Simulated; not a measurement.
**SiO2: alloy series**

Consider SiO$_{2}$ in the rutile structure (space group P4_2/mnm, No. 136; a = 4.185 Å, c = 2.669 Å).

The other end (x = 1) is SiS2 in the rutile structure (space group P4_2/mnm, No. 136; a hypothetical phase, not in the database extracts checked; made of chains): 17.76 Å³/atom, gap 0.32 eV; this end may not be an ambient phase.

S replaces a fraction x of O; each row is one arrangement (x, atoms in the cell, starting space group or random), fully relaxed.

The values are results of r2SCAN, no SOC, not measurements.

Notes on the quantities. gap character: in this cell's own zone, which can be folded.

```tsv
variant	gap character	band gap	volume per atom
base	direct at Γ	6.51 eV	7.79 Å³
x(S) = 0.375, 12 atoms, Pm	indirect, A → Γ	1.70 eV	13.52 Å³
x(S) = 0.5, 12 atoms, Pm	direct at Γ	1.18 eV	14.29 Å³
x(S) = 0.5, 12 atoms, P1	direct at Γ	2.58 eV	18.69 Å³
x(S) = 0.5, 12 atoms, P2_1/c	indirect, k = (0.429, 0, 0.286) in the run's primitive reciprocal basis → k = (0.143, 1/3, -0.429) in the run's primitive reciprocal basis	3.24 eV	14.69 Å³
x(S) = 0.625, 12 atoms, Pm	indirect, D–B (89 % along) → Γ	1.09 eV	14.82 Å³
x(S) = 0.75, 12 atoms, Cc	indirect, Y → k = (0.429, 0.429, -1/2) in the run's primitive reciprocal basis	1.98 eV	18.87 Å³
```

These are small ordered cells, not random alloys; other orderings at the same x differ. No phonon test of stability was made. Under x(S) = 0.375, 12 atoms, Pm, x(S) = 0.5, 12 atoms, Pm and x(S) = 0.5, 12 atoms, P2_1/c and more the cell changed shape so far that it is another structure. Labels are those of the standard path for the cell's own space group.
